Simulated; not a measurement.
Point defects in KNbO3

Start from a 10-atom supercell of KNbO$_{3}$ in the cubic perovskite structure (space group Pm-3m, No. 221) at its relaxed geometry.

```yaml
crystal:
  lattice:
    - [4.02662, -4.02662, 0.00000]
    - [0.00000, 4.02662, -4.02662]
    - [0.00000, 4.02662, 4.02662]
  atoms:
    - { symbol: K, position: [0.00000, 0.00000, 0.00000] }
    - { symbol: K, position: [0.00000, 0.50000, 0.50000] }
    - { symbol: Nb, position: [0.50000, 0.25000, 0.75000] }
    - { symbol: Nb, position: [0.50000, 0.75000, 0.25000] }
    - { symbol: O, position: [0.00000, 0.00000, 0.50000] }
    - { symbol: O, position: [0.00000, 0.50000, 0.00000] }
    - { symbol: O, position: [0.50000, 0.50000, 0.50000] }
    - { symbol: O, position: [0.50000, 0.00000, 0.00000] }
    - { symbol: O, position: [0.50000, 0.00000, 0.50000] }
    - { symbol: O, position: [0.50000, 0.50000, 0.00000] }
```

One neutral defect a cell, atoms relaxed at fixed cell.

Calculations: PBE/PAW, spin-orbit coupling left out, earlier PAW set.

For the base:

```
Property    Value
--------  -------
Pressure  0.0 GPa
```

The aim is a pressure between 21.3 GPa and 23.6 GPa. Which of these changes reaches it?
A) K vacancy
B) Nb vacancy
C) Y on a Nb site
D) O on a K site (antisite)

C, Y on a Nb site. It gives 22.6 GPa; Nb vacancy gives 5.3 GPa; O on a K site (antisite) gives 0.8 GPa; K vacancy gives -1.8 GPa. Changes not listed may reach it too

Other magnetic orders, which the real material may have, were not ruled out. The cell is small, so the values are those of an ordered compound at a high defect concentration; dilute-limit values will differ. A case with no gap was solved on a k-mesh chosen for an insulator, which is coarse for it. No Hubbard U is applied, and correlation can decide whether such a compound is a metal. Many cubic perovskites are stable only at high temperature; tilts and polar distortions were not tested. This is not the structure that KNbO3 has at room temperature and ambient pressure.
